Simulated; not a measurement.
System: spinel HgCr₂O₄. Method: r²SCAN (PAW).

Run with plane-wave cutoff 560 eV, 8×8×8 k mesh, Fermi–Dirac smearing 0.01 eV, spin-polarised with parallel moments, scalar-relativistic PAW data made under PBE.

Results at a series of volumes:

| V (Å³/atom) | E − E_lowest (meV/atom) | P (GPa) |
|---|---|---|
| 11.241 | 11.40 | 8.11 |
| 11.475 | 2.73 | 3.82 |
| 11.709 | 0.00 | -0.01 |
| 11.943 | 2.57 | -3.44 |
| 12.178 | 9.89 | -6.51 |

Task: Estimate the bulk modulus from the pressures at 11.475 and 11.943 Å³/atom, and compare it with a fit to all energies.

Result: B = −V dP/dV. Between V = 11.475 and 11.943 Å³/atom, dP/dV = (-3.44 − (3.82))/(11.943 − 11.475) = -15.5 GPa per Å³/atom; at the midpoint 11.709 Å³/atom this gives B ≈ 182 GPa. The third-order Birch–Murnaghan fit gives V0 = 11.709 Å³/atom, B0 = 181 GPa, B′ = 4.6, which lies within 1 % of that estimate.

Note: the magnetic order was assumed, not searched for or taken from measurement; without U or exact exchange, gaps and moments of open d shells tend to come out too small.

Spin–orbit coupling is not included; it can shift volumes and moduli of such heavy elements.

Computed values are for the static lattice.

Computing time: roughly 50 core-minutes.

The program is an electronic-structure code.
